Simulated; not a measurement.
wurtzite ZnO, (10-10) cell, strained to ZnO -2.0% (held in plane at the lattice of ZnO strained by -2 %): strain -2.00 and -2.00 % in plane, +2.15 % along the normal after relaxing.

```xyz
8
Lattice="3.2139 0.0000 0.0000 0.0000 5.1879 0.0000 0.0000 0.0000 5.8025" Properties=species:S:1:pos:R:3 pbc="T T T"
Zn     0.0000    -0.0222    -0.0135
O      0.0000     1.9729    -0.0254
Zn     1.6069     2.5717     0.9806
O      1.6069     4.5668     0.9925
Zn     1.6069    -0.0222     2.8878
O      1.6069     1.9729     2.8758
Zn     0.0000     2.5717     3.8818
O      0.0000     4.5668     3.8938
```

Methods: PBE (plane waves to 420 eV, PAW); r2SCAN (plane waves to 500 eV, PAW); PBE with spin-orbit coupling (plane waves to 420 eV, PAW); HSE06 (plane waves to 420 eV, PAW); HSE06 with spin-orbit coupling (plane waves to 420 eV, PAW). Geometries and values that name no level are of the first. Values not marked SOC have no spin–orbit coupling; PBE gaps are too small against experiment. Its k-point mesh 10×6×6, Fermi–Dirac width 0.01 eV. HSE06 ran on meshes of its own (6×4×4, 5×3×3); its edges and gaps are taken over the mesh and over extra points off it, mostly where PBE has its edges.

All levels ran on one geometry.

| level | mesh | gap (eV) | valence edge over the mean potential (eV) | conduction edge (eV) |
|---|---|---|---|---|
| PBE | 10×6×6 | 0.74 | 3.31 | 4.05 |
| r2SCAN | 10×6×6 | 1.17 | 2.94 | 4.11 |
| HSE06 | 6×4×4 | 2.44 | 2.04 | 4.48 |
| PBE+SOC | 10×6×6 | 0.74 | 3.32 | 4.05 |
| HSE06+SOC | 5×3×3 | 2.44 | 2.04 | 4.48 |
